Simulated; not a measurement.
Terminations of the (001) surface of zinc-blende AlP, measured from the surface 'β2(2x4): two P dimers on top, one in the trench'. Atoms come from or go to: Al: fcc Al, H: ½ H2(g), P: black phosphorus. ΔE is the energy of forming the row's surface from that one (negative: energy is released). Elemental Al and P together are not in equilibrium with AlP, so ΔE includes the heat of forming AlP where both are added, or of breaking it up where both are removed, and does not by itself rank the surfaces' stability; the vacuum level's shift is aligned on the shared bottom. No zero-point or thermal terms. These are constructed structures in small cells; real faces may alloy, dewet or reconstruct in larger ones, and not all known structures of the face are among them. Slabs of about 12 Å with all that they carry, Fermi-Dirac smearing of 0.025 eV. Bottom of the slabs: anion dimers, one H a dimer. Relaxed from the named starts with such symmetry as they have, on meshes of like density; energies extrapolated to zero smearing; no spin-orbit coupling, no U. Spin-polarised runs, if any, are marked in brackets, and their order is one that fits the cell; the others ran without spin. A dash marks a value that is undefined for that row (no clear gap, or no work function of a gapped slab) or was not read reliably on its mesh.

The numbers are results of PBE (plane waves to 420 eV, PAW), not measurements.

| surface | atoms added per 1x1 | ΔE per 1x1 (eV) | slab gap (eV) | shift of the vacuum level (eV) |
|---|---|---|---|---|
| β2(4x2): two Al dimers on top, one in the trench | -0.25 Al, -0.75 P | 0.83 | – | -0.50 |
| c(4x4): three mixed Al-P ad-dimers on a full P plane (2 Al–Al bonds formed) | +0.625 Al, +0.875 P | -0.92 | 1.26 | -0.28 |
| (2x2) full plane of buckled P dimers | +0.25 Al, +0.5 P | -0.35 | – | 0.02 |
| (2x4) mixed Al-P dimer on a full Al plane | +0.375 Al, -0.375 P | 0.29 | – | -0.57 |
| β(4x2): three Al dimers | -0.5 P | 0.60 | – | -1.12 |
| β2(2x4): two P dimers on top, one in the trench | none | 0.00 | – | 0.00 |
| (2x2) P dimers with one H each | +0.25 Al, +0.5 H, +0.5 P | ? | – | -0.42 |
| c(4x4): three P ad-dimers on a full P plane | +0.25 Al, +1.25 P | -0.68 | 1.29 | 0.27 |
| α(2x4): two P dimers and two Al-Al bonds | +0.25 Al | 0.00 | – | 0.05 |
| (2x4) single P dimer on a full Al plane | +0.25 Al, -0.25 P | 0.22 | – | -0.32 |
| α2(2x4): one P dimer on top, one in the trench | -0.25 P | 0.23 | – | -0.40 |
| β(2x4): three P dimers | +0.25 Al, +0.25 P | -0.27 | – | 0.50 |

Complete the blanks.


- (2x2) P dimers with one H each, ΔE per 1x1 (eV): -0.86
